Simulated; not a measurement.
A periodic cell of Li2S (antifluorite) whose third vector is tilted, so that it holds one planar fault; atoms relaxed along the normal.

```xyz
18
Lattice="4.0345 0.0000 0.0000 -2.0172 3.4940 0.0000 3.6983 0.0000 19.7649" Properties=species:S:1:pos:R:3 pbc="T T T"
S      0.0000     0.0000    19.3290
Li     0.0000     0.0000     2.0490
Li     0.0000     0.0000     7.0052
S      0.0000     2.3293     2.8956
Li     0.0000     2.3293     5.3657
Li     0.0000     2.3293     0.4731
S      2.0172     1.1647     6.1799
Li     2.0172     1.1647     8.6529
Li     2.0172     1.1647     3.7176
S      0.0000     0.0000     9.4672
Li     0.0000     0.0000    11.9406
Li     0.0000     0.0000    16.8709
S      0.0000     2.3293    12.7546
Li     0.0000     2.3293    15.2269
Li     0.0000     2.3293    10.2927
S      2.0172     1.1647    16.0418
Li     2.0173     1.1647    18.5104
Li     2.0172     1.1647    13.5817
```

k-points: Γ-centred 8×8×2 mesh; occupations: Fermi-Dirac, 0.050 eV; spin polarisation not allowed. Spin-orbit coupling is left out.

Q: By how much is the crystal slipped, and what fault energy does PBE run with an electronic-structure code give against the unslipped cell?

A: On the {111} plane the upper crystal moved by 11/12 of 1/2<110>, a shift of (3.70, 0.00) Å; the fault energy is 154 mJ/m² at the held height of the stack.
